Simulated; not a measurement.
The starting structures come from a database of crystals and need not be the phases stable at ambient conditions.

By LDA and PBEsol, the system below comes out a metal.

Here is the system:

```
Rh3Si2
1.0
    3.96948     0.00000     0.00000
   -1.98474     3.43767     0.00000
    0.00000     0.00000     5.06209
Si Rh
2 3
Direct
  0.33333   0.66667   0.19911
  0.66667   0.33333   0.80089
  0.33333   0.66667   0.67364
  0.66667   0.33333   0.32636
  0.00000   0.00000   0.00000
```

Space group of this cell: P-3m1. The cell is taken as given; by PBEsol its mean pressure is -2.5 GPa.

G/A is the ballistic conductance of the perfect crystal (no scattering) per cross-sectional area. The current runs along the normal of the first two printed vectors, the (001) plane. All runs by the program, plane waves and PAW, without spin-orbit coupling; the base is PBEsol.

```json
[
 {"run": "base", "mean pressure (GPa)": "-2.5", "G/A, both spins (10¹⁵ S/m²)": "0.48"},
 {"run": "all lengths scaled by 0.98", "mean pressure (GPa)": "13.3", "G/A, both spins (10¹⁵ S/m²)": "[?]"},
 {"run": "all lengths scaled by 1.02", "mean pressure (GPa)": "-14.1", "G/A, both spins (10¹⁵ S/m²)": "0.48"},
 {"run": "lda in place of pbesol", "mean pressure (GPa)": "-7.1", "G/A, both spins (10¹⁵ S/m²)": "0.48"},
 {"run": "lengths across the current scaled by 0.98, ions clamped", "mean pressure (GPa)": "7.9", "G/A, both spins (10¹⁵ S/m²)": "[?]"},
 {"run": "lengths across the current scaled by 1.02, ions clamped", "mean pressure (GPa)": "-10.8", "G/A, both spins (10¹⁵ S/m²)": "0.46"},
 {"run": "lengths along the current scaled by 0.97, ions clamped", "mean pressure (GPa)": "4.7", "G/A, both spins (10¹⁵ S/m²)": "0.47"},
 {"run": "lengths along the current scaled by 1.03, ions clamped", "mean pressure (GPa)": "-8.2", "G/A, both spins (10¹⁵ S/m²)": "[?]"}
]
```

### Question
Some entries are withheld; supply them.

### Answer

- all lengths scaled by 0.98, G/A, both spins (10¹⁵ S/m²): 0.49
- lengths across the current scaled by 0.98, ions clamped, G/A, both spins (10¹⁵ S/m²): 0.49
- lengths along the current scaled by 1.03, ions clamped, G/A, both spins (10¹⁵ S/m²): 0.49
